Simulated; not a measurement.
Lattice thermal conductivity of LiF in the rock salt structure at 300 K from a three-phonon Boltzmann calculation with natural isotopes (plane waves, PAW). Reference run: PBEsol, third-order constants from a 128-atom supercell out to 4.7 Å, harmonic mesh 8×8×8, k mesh 8×8×8, scattering mesh 21×21×21. Unless called populations, κ holds the coherence term between modes besides the Boltzmann populations.

| run | highest ν (THz) | κ (W/m/K) |
|---|---|---|
| PBEsol, reference | 19.09 | 16 |
| PBEsol, isotropic strain -0.02 | 20.14 | ? |
| PBEsol, isotropic strain +0.02 | 18.13 | 10 |

**Question.** Complete the blanks.

**Answer.** 
- PBEsol, isotropic strain -0.02, κ (W/m/K): 26

The PAW data sets were generated under PBE and serve the other functionals too.

The program is a first-principles code.
